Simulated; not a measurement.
## A computed series for ZnInGaO4: element substitutions

Consider ZnInGaO₄ (space group R3m, No. 160; a = 3.3150 Å, c = 25.7543 Å (hexagonal axes)).

This cell is an ordered, polar model with Ga and Zn in separate layers; in the real crystal (R-3m) they share one site at random.

Each row replaces one element on all its sites; cell and atoms are relaxed.

Levels (PAW, earlier PAW set): PBEsol (420 eV, without spin-orbit coupling); r2SCAN (500 eV, no SOC); PBEsol+SOC (420 eV, with spin-orbit coupling).

Band gaps by level, all at the geometries relaxed with PBEsol:

| case | PBEsol | r2SCAN | PBEsol+SOC |
|---|---|---|---|
| base | 1.17 eV | 1.74 eV | 1.15 eV |
| Zn → Cd | 0.67 eV | (withheld) | 0.66 eV |
| O → S | zero | (withheld) | zero |

Problem. What belongs in the blanks?

Solution. 
- Zn → Cd, r2SCAN: 1.22 eV
- O → S, r2SCAN: 0.25 eV

Single points use the geometry relaxed with PBEsol. Differences between runs with and without spin-orbit coupling are approximate. No phonon test of stability was made. As relaxed here, CdInGaO4 and ZnInGaS4 are hypothetical phases, not in the database extracts checked. The runs without spin-orbit coupling are not spin-polarised. ZnInGaS4 changed shape or symmetry markedly on relaxing and may have left the parent's structure type. The zero or small gap of ZnInGaS4 can change with the level of theory.
